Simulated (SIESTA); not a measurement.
A self-consistent single point of a (110) slab of NaI (cut from a parent of space group no. 225; 8 atoms in the cell) with SIESTA.

Method of the run: SIESTA with LDA PW92, numerical atomic orbitals DZP, PseudoDojo LDA standard norm-conserving potentials (rewritten from UPF to PSML).

The change in words: vacuum of 5 angstrom (first run: 14 Å). Reference geometry:
```
NaI
1.0
    6.48941     0.00000     0.00000
    0.00000     4.58871     0.00000
    0.00000     0.00000    20.88300
I Na
4 4
Cartesian
  0.00000   3.44153   7.00000
  3.24471   1.14718   9.29429
  0.00000   3.44153  11.58871
  3.24471   1.14718  13.88300
  0.00000   1.14718   9.29429
  3.24471   3.44153   7.00000
  0.00000   1.14718  13.88300
  3.24471   3.44153  11.58871
```

Reference input (self-consistent single point, DFT, LDA PW92, numerical atomic orbitals DZP, PseudoDojo LDA standard norm-conserving potentials (rewritten from UPF to PSML)): XC.functional = LDA; XC.authors = PW92; potentials = PseudoDojo LDA standard; PAO.BasisSize = DZP; PAO.EnergyShift = 0.01 Ry; MeshCutoff = 300 Ry; kgrid.MonkhorstPack = 4 5 1; OccupationFunction = FD; ElectronicTemperature = 0.01 eV; MaxSCFIterations = 150; SCF.Mixer.Method = Broyden; SCF.Mixer.Weight = 0.1. This run's input differs from it in these lines:

```diff
@@ -14,3 +14,3 @@
      0.000000000    4.588706000    0.000000000
-     0.000000000    0.000000000   20.882997000
+     0.000000000    0.000000000   11.882994000
 %endblock LatticeVectors
@@ -18,10 +18,10 @@
 %block AtomicCoordinatesAndAtomicSpecies
-     0.000000000    6.503548205   13.228085664  1
-     6.131603805    2.167849402   17.563664626  1
-     0.000000000    6.503548205   21.899480366  1
-     6.131603805    2.167849402   26.235059327  1
-     0.000000000    2.167849402   17.563664626  2
-     6.131603805    6.503548205   13.228085664  2
-     0.000000000    2.167849402   26.235059327  2
-     6.131603805    6.503548205   21.899480366  2
+     0.000000000    6.503548205    4.724322290  1
+     6.131603805    2.167849402    9.059893160  1
+     0.000000000    6.503548205   13.395711041  1
+     6.131603805    2.167849402   17.731281911  1
+     0.000000000    2.167849402    9.059893160  2
+     6.131603805    6.503548205    4.724322290  2
+     0.000000000    2.167849402   17.731281911  2
+     6.131603805    6.503548205   13.395711041  2
 %endblock AtomicCoordinatesAndAtomicSpecies
```

Log, with long lists cut:

```
        iscf     Eharris(eV)        E_KS(eV)     FreeEng(eV)     dDmax    Ef(eV) dHmax(eV)
   scf:    1    -6397.839730    -6385.723675    -6385.723675  0.579401 -3.095326  3.585035
   scf:    2    -6385.867137    -6385.797200    -6385.797200  0.008713 -3.268474  3.106493
   scf:    3    -6386.008389    -6385.944587    -6385.944587  0.041314 -4.223797  0.860875
   scf:    4    -6385.977124    -6385.964481    -6385.964481  0.015362 -4.421117  0.264740
   scf:    5    -6385.966500    -6385.965533    -6385.965533  0.003632 -4.506321  0.124606
   [... 5 lines left out ...]
   scf:   11    -6385.967308    -6385.967308    -6385.967308  0.000046 -4.546465  0.001548
   scf:   12    -6385.967308    -6385.967308    -6385.967308  0.000040 -4.546443  0.001315
   scf:   13    -6385.967308    -6385.967308    -6385.967308  0.000037 -4.546421  0.001094
   scf:   14    -6385.967308    -6385.967308    -6385.967308  0.000035 -4.546418  0.000906
SCF Convergence by DM+H criterion
max |DM_out - DM_in|         :     0.0000353989
max |H_out - H_in|      (eV) :     0.0009063599
SCF cycle converged after 14 iterations

Using DM_out to compute the final energy and forces

siesta: E_KS(eV) =            -6385.9673

siesta: E_KS - E_eggbox =     -6385.9673

siesta: Atomic forces (eV/Ang):
     1   -0.000000    0.000000    0.136485
     2   -0.000000   -0.000000   -0.149313
     3   -0.000000   -0.000000    0.149313
     4   -0.000000   -0.000000   -0.136485
     5    0.000000    0.000000   -0.200647
     6   -0.000000   -0.000000    0.353619
     7    0.000000    0.000000   -0.353619
     8    0.000000    0.000000    0.200647
   Tot   -0.000000    0.000000   -0.000000
   Max    0.353619
   Res    0.131094    sqrt( Sum f_i^2 / 3N )
   Max    0.353619    constrained

   [... lines left out ...]
siesta: FreeEng =     -6385.967308
siesta: Cell volume =        353.851731 Ang**3
siesta:         -26.43709849        -22.55762641  kBar
   [... lines left out ...]
              0.273

mulliken: Qtot =       64.000

Mulliken Atomic Populations:
Atom #   charge [q] valence [e]  Species
     1     0.094864    6.905136  I
     2     0.256376    6.743624  I
     3     0.256376    6.743624  I
     4     0.094864    6.905136  I
     5    -0.376035    9.376035  Na
     6     0.024795    8.975205  Na
     7     0.024795    8.975205  Na
     8    -0.376035    9.376035  Na
 Total     0.000000
```

The run converged in 14 iterations. Against the reference run the free energy falls by 24.0 meV/atom, the largest force goes from 0.506 to 0.354 eV/Å and the gap on the mesh goes from 2.776 to 2.559 eV. With 5 Å of vacuum the slab still interacts with its periodic images, so these shifts don't belong to an isolated slab. The Mulliken charges have the wrong sign on every I⁻ and on the two inner Na⁺, and are barely positive on the two outer Na⁺: they split the density by overlapping orbitals, and the diffuse Na orbitals are credited with density that belongs to iodide.

The starting cell has typed, rounded lattice constants, without a prior relaxation at this level. The slab is cut from that crystal, and its faces are unrelaxed. Its lattice was rescaled by up to half a per cent. Spin-orbit coupling is off. Spin polarisation is off, as suits closed-shell Na⁺ and I⁻; a gap of a slab can lie between surface states. Values carry the incompleteness of an atom-centred basis.
